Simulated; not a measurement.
An H-capped Ge nanowire along [100], 25 atoms a period besides the caps, off equilibrium:

```xyz
45
Lattice="24.5000 0.0000 0.0000 0.0000 24.5000 0.0000 0.0000 0.0000 5.7600" Properties=species:S:1:pos:R:3 pbc="T T T"
Ge     6.4900    12.2500     0.0000
Ge     7.9300    10.8100     4.3200
Ge     7.9300    13.6900     1.4400
Ge     9.3700     9.3700     0.0000
Ge     9.3700    12.2500     2.8800
Ge     9.3700    15.1300     0.0000
Ge    10.8100     7.9300     4.3200
Ge    10.8100    10.8100     1.4400
Ge    10.8100    13.6900     4.3200
Ge    10.8100    16.5700     1.4400
Ge    12.2500     6.4900     0.0000
Ge    12.2500     9.3700     2.8800
Ge    12.2500    12.2500     0.0000
Ge    12.2500    15.1300     2.8800
Ge    12.2500    18.0100     0.0000
Ge    13.6900     7.9300     1.4400
Ge    13.6900    10.8100     4.3200
Ge    13.6900    13.6900     1.4400
Ge    13.6900    16.5700     4.3200
Ge    15.1300     9.3700     0.0000
Ge    15.1300    12.2500     2.8800
Ge    15.1300    15.1300     0.0000
Ge    16.5700    10.8100     1.4400
Ge    16.5700    13.6900     4.3200
Ge    18.0100    12.2500     0.0000
H      5.6009    13.1391     4.8709
H      5.6009    11.3609     0.8891
H      7.0409     9.9209     3.4309
H      7.0409    14.5791     2.3291
H      8.4809     8.4809     0.8891
H      8.4809    16.0191     4.8709
H      9.9209     7.0409     3.4309
H      9.9209    17.4591     2.3291
H     13.1391     5.6009     4.8709
H     11.3609     5.6009     0.8891
H     11.3609    18.8991     4.8709
H     13.1391    18.8991     0.8891
H     14.5791     7.0409     2.3291
H     14.5791    17.4591     3.4309
H     16.0191     8.4809     4.8709
H     16.0191    16.0191     0.8891
H     17.4591     9.9209     2.3291
H     17.4591    14.5791     3.4309
H     18.8991    11.3609     4.8709
H     18.8991    13.1391     0.8891
```

Calculation: PBE (plane waves to 420 eV, PAW). Mesh 1×1×6. No spin polarisation. Isolated but for its images some 11 Å away. An idealised model, cut from the bulk lattice. Values not marked SOC lack spin–orbit coupling. Fermi–Dirac width 0.02 eV.

**Question.** What forces act on the atoms (eV/Å, in the order given)?

**Answer.** 
| atom | Fx | Fy | Fz |
|---|---|---|---|
| Ge1 | 0.523 | 0.000 | 0.000 |
| Ge2 | 0.209 | 0.317 | 0.435 |
| Ge3 | 0.209 | -0.317 | -0.435 |
| Ge4 | 0.254 | 0.254 | -0.431 |
| Ge5 | -0.101 | 0.000 | 0.000 |
| Ge6 | 0.254 | -0.254 | 0.431 |
| Ge7 | 0.317 | 0.209 | 0.435 |
| Ge8 | -0.049 | -0.049 | -0.026 |
| Ge9 | -0.049 | 0.049 | 0.026 |
| Ge10 | 0.317 | -0.209 | -0.435 |
| Ge11 | 0.000 | 0.523 | 0.000 |
| Ge12 | 0.000 | -0.101 | 0.000 |
| Ge13 | 0.000 | 0.000 | 0.000 |
| Ge14 | 0.000 | 0.101 | 0.000 |
| Ge15 | 0.000 | -0.523 | 0.000 |
| Ge16 | -0.317 | 0.209 | -0.435 |
| Ge17 | 0.049 | -0.049 | 0.026 |
| Ge18 | 0.049 | 0.049 | -0.026 |
| Ge19 | -0.317 | -0.209 | 0.435 |
| Ge20 | -0.254 | 0.254 | 0.431 |
| Ge21 | 0.101 | 0.000 | 0.000 |
| Ge22 | -0.254 | -0.254 | -0.431 |
| Ge23 | -0.209 | 0.317 | -0.435 |
| Ge24 | -0.209 | -0.317 | 0.435 |
| Ge25 | -0.523 | 0.000 | 0.000 |
| H26 | -0.117 | 0.050 | -0.038 |
| H27 | -0.117 | -0.050 | 0.038 |
| H28 | -0.128 | -0.133 | -0.141 |
| H29 | -0.128 | 0.133 | 0.141 |
| H30 | -0.137 | -0.137 | 0.149 |
| H31 | -0.137 | 0.137 | -0.149 |
| H32 | -0.133 | -0.128 | -0.141 |
| H33 | -0.133 | 0.128 | 0.141 |
| H34 | 0.050 | -0.117 | -0.038 |
| H35 | -0.050 | -0.117 | 0.038 |
| H36 | -0.050 | 0.117 | -0.038 |
| H37 | 0.050 | 0.117 | 0.038 |
| H38 | 0.133 | -0.128 | 0.141 |
| H39 | 0.133 | 0.128 | -0.141 |
| H40 | 0.137 | -0.137 | -0.149 |
| H41 | 0.137 | 0.137 | 0.149 |
| H42 | 0.128 | -0.133 | 0.141 |
| H43 | 0.128 | 0.133 | -0.141 |
| H44 | 0.117 | -0.050 | -0.038 |
| H45 | 0.117 | 0.050 | 0.038 |
